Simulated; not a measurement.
Start of a relaxation of Zn(O,S) alloy cell Zn36O13S23 (wurtzite start), prepared with a machine-learned potential:

```
CELL_PARAMETERS angstrom
     10.93754     0.00095    -0.00116
     -5.46795     9.46947     0.00178
     -0.00126     0.00151    11.88199
ATOMIC_POSITIONS crystal
  Zn 0.08672 0.21502 0.02021
  Zn 0.13507 0.23794 0.48605
  Zn 0.11149 0.55201 0.02973
  Zn 0.13613 0.56315 0.50315
  Zn 0.11312 0.88779 0.01073
  Zn 0.13613 0.90131 0.47300
  Zn 0.44516 0.22449 0.00222
  Zn 0.43044 0.23806 0.47887
  Zn 0.44075 0.55479 0.01072
  Zn 0.43917 0.55409 0.48899
  Zn 0.44437 0.88689 0.00163
  Zn 0.43055 0.85777 0.48053
  Zn 0.79057 0.21347 0.99276
  Zn 0.78426 0.22290 0.52027
  Zn 0.77692 0.55248 0.02176
  Zn 0.75116 0.54312 0.49040
  Zn 0.78945 0.91588 0.01623
  Zn 0.75145 0.87619 0.49391
  Zn 0.20932 0.12891 0.26331
  Zn 0.22032 0.11128 0.74730
  Zn 0.19488 0.43025 0.26581
  Zn 0.23521 0.46846 0.73067
  Zn 0.20950 0.74537 0.26976
  Zn 0.20777 0.74958 0.73728
  Zn 0.55956 0.11269 0.25471
  Zn 0.57902 0.12259 0.73319
  Zn 0.58115 0.46162 0.26876
  Zn 0.53942 0.45996 0.73614
  Zn 0.58425 0.78882 0.26750
  Zn 0.53989 0.74830 0.73845
  Zn 0.90011 0.09879 0.23927
  Zn 0.88100 0.12458 0.76744
  Zn 0.90041 0.46836 0.24255
  Zn 0.90827 0.43572 0.73289
  Zn 0.86371 0.76641 0.23409
  Zn 0.88998 0.77790 0.74967
  O  0.10636 0.22717 0.19630
  S  0.10670 0.23101 0.68264
  O  0.10848 0.54702 0.20337
  O  0.11636 0.54943 0.67349
  S  0.11031 0.88661 0.20789
  S  0.11491 0.88526 0.67054
  S  0.44363 0.23222 0.19970
  S  0.44846 0.22924 0.67513
  S  0.43880 0.55332 0.20698
  O  0.43507 0.55389 0.66523
  S  0.44204 0.87699 0.20016
  S  0.44258 0.88150 0.67645
  S  0.79118 0.22875 0.18754
  O  0.79155 0.22829 0.69250
  O  0.77929 0.55767 0.19515
  S  0.77604 0.54655 0.68330
  O  0.78116 0.89124 0.18943
  S  0.77374 0.89508 0.68843
  O  0.22412 0.12222 0.43003
  S  0.21254 0.11444 0.94446
  O  0.22933 0.45075 0.43673
  S  0.21420 0.43971 0.93628
  O  0.22318 0.76481 0.43635
  S  0.21633 0.76664 0.93634
  S  0.55050 0.10804 0.44808
  S  0.56127 0.11279 0.92912
  O  0.54418 0.45024 0.43662
  S  0.55900 0.45090 0.93375
  O  0.54566 0.76214 0.43602
  S  0.56577 0.78073 0.93656
  S  0.89411 0.11054 0.43433
  O  0.89258 0.11196 0.94503
  S  0.89848 0.45086 0.43988
  S  0.89546 0.44684 0.93508
  S  0.88654 0.77808 0.42994
  S  0.88341 0.78013 0.94924
```

Calculation: PBE (plane waves to 420 eV, PAW). Spin–orbit coupling is left out. Its k-point mesh 2×2×2, Fermi–Dirac width 0.01 eV.

Held fixed: nothing of the cell; free forces relaxed under 0.03 eV/Å.

Question: What does it relax into, and how much energy is released?

Answer: The energy falls by 0.277 eV, and the end has space group P1.

```
CELL_PARAMETERS angstrom
     10.91888    -0.01140    -0.01827
     -5.46931     9.47092     0.00960
     -0.01986     0.00059    11.85243
ATOMIC_POSITIONS crystal
  Zn 0.08987 0.21682 0.01839
  Zn 0.13240 0.23420 0.48958
  Zn 0.11306 0.55334 0.03332
  Zn 0.13259 0.56370 0.50387
  Zn 0.11731 0.88826 0.00896
  Zn 0.12952 0.89918 0.47272
  Zn 0.44679 0.22451 0.99999
  Zn 0.43072 0.23618 0.47788
  Zn 0.44094 0.55405 0.01741
  Zn 0.44184 0.55517 0.48692
  Zn 0.44407 0.88689 0.99902
  Zn 0.43263 0.86079 0.48029
  Zn 0.78913 0.21474 0.99031
  Zn 0.78462 0.22222 0.51935
  Zn 0.77597 0.55075 0.01877
  Zn 0.75038 0.54361 0.49403
  Zn 0.78694 0.91325 0.01202
  Zn 0.75099 0.87511 0.49677
  Zn 0.21046 0.12926 0.25869
  Zn 0.22012 0.10985 0.74858
  Zn 0.19567 0.43047 0.26619
  Zn 0.23652 0.46844 0.73604
  Zn 0.21236 0.74872 0.26803
  Zn 0.20811 0.75030 0.73879
  Zn 0.56252 0.11360 0.25232
  Zn 0.57831 0.12387 0.72943
  Zn 0.58286 0.45946 0.26480
  Zn 0.53773 0.45872 0.73865
  Zn 0.58491 0.79258 0.26320
  Zn 0.54053 0.74979 0.74170
  Zn 0.89665 0.09841 0.24200
  Zn 0.88191 0.12261 0.76858
  Zn 0.89706 0.46505 0.24377
  Zn 0.90899 0.43810 0.73447
  Zn 0.86530 0.76853 0.23026
  Zn 0.88985 0.77729 0.75034
  O  0.10426 0.22413 0.19515
  S  0.10982 0.23263 0.68567
  O  0.10784 0.54903 0.20349
  O  0.11734 0.55140 0.67733
  S  0.11093 0.88679 0.20464
  S  0.11368 0.88523 0.67100
  S  0.44619 0.23076 0.19616
  S  0.44505 0.22988 0.67474
  S  0.44166 0.55472 0.21097
  O  0.43746 0.55581 0.67180
  S  0.44384 0.88069 0.19600
  S  0.44103 0.87851 0.67621
  S  0.79086 0.22834 0.18358
  O  0.78969 0.22731 0.69191
  O  0.78004 0.55696 0.19109
  S  0.77443 0.54748 0.68661
  O  0.78127 0.89338 0.18651
  S  0.77392 0.89349 0.69116
  O  0.22438 0.12351 0.42923
  S  0.21382 0.11311 0.94371
  O  0.22759 0.44803 0.43983
  S  0.21703 0.44278 0.94080
  O  0.22421 0.76581 0.43663
  S  0.21630 0.76627 0.93670
  S  0.55208 0.10879 0.44567
  S  0.55983 0.11140 0.92628
  O  0.54800 0.44866 0.43652
  S  0.55557 0.45070 0.93573
  O  0.55008 0.76732 0.43604
  S  0.56059 0.77599 0.93851
  S  0.89300 0.10858 0.43590
  O  0.89087 0.11239 0.94505
  S  0.89543 0.44987 0.44092
  S  0.89755 0.44770 0.93599
  S  0.87747 0.77314 0.42625
  S  0.88732 0.78153 0.94876
```
